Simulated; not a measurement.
A computed series for Ru: response to strain

Consider Ru in the hcp (Mg type) structure (space group P6_3/mmc, No. 194; relaxed with 0.1 eV smearing).

```
Ru
1.0
    2.69139     0.00000     0.00000
   -1.34570     2.33081     0.00000
    0.00000     0.00000     4.24891
Ru
2
Direct
  0.66667   0.33333   0.75000
  0.33333   0.66667   0.25000
```

Cartesian axes are those of the cell as printed.

Strains are applied to the cell and any free atomic positions relax.

All numbers come from PBEsol, PAW, 420 eV (no SOC).

Candidates:
(a) tensor shear ε_xz = +1.71 %
(b) tensor shear ε_xz = +1.14 %
(c) tensor shear ε_xz = +0.29 %
(d) tensor shear ε_xz = +1.43 %
(e) tensor shear ε_xz = +2.00 %

Notes on the quantities. energy relative to the base: free energy F.

Task: Order them by energy relative to the base, lowest first.

Result: (c) tensor shear ε_xz = +0.29 % (+0.3 meV/atom), (b) tensor shear ε_xz = +1.14 % (+4.4 meV/atom), (d) tensor shear ε_xz = +1.43 % (+7.0 meV/atom), (a) tensor shear ε_xz = +1.71 % (+9.9 meV/atom), (e) tensor shear ε_xz = +2.00 % (+14 meV/atom)

No phonon test of stability was made. All final runs are without spin polarisation.
